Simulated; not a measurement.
The reference is BaO in the rock salt structure (space group Fm-3m, No. 225; a = 5.573 Å). Axes: x, y, z lie along the cube axes.

Method: PBE (PAW; 420 eV plane waves; scalar-relativistic without spin-orbit coupling).

Before the change:

- Pressure: 0.01 GPa
- Volume per atom: 21.64 Å³

Now apply this change: biaxial strain +1.38 %, plane normal [001], relaxed out of plane (Cartesian); in-plane vectors clamped, the third vector and the atoms free.

**Question.** What happens to the pressure?

**Answer.** The pressure (mean of the normal stresses, compression positive) drops by 1.05 GPa (0.01 GPa → -1.04 GPa).

**Question.** Predict the new energy relative to the base.

**Answer.** The energy grows by 3.0 meV/atom.

**Question.** What happens to the volume per atom?

**Answer.** The volume per atom rises by 0.37 Å³ (21.64 Å³ → 22.01 Å³).

Whether these cells are dynamically stable was not tested.
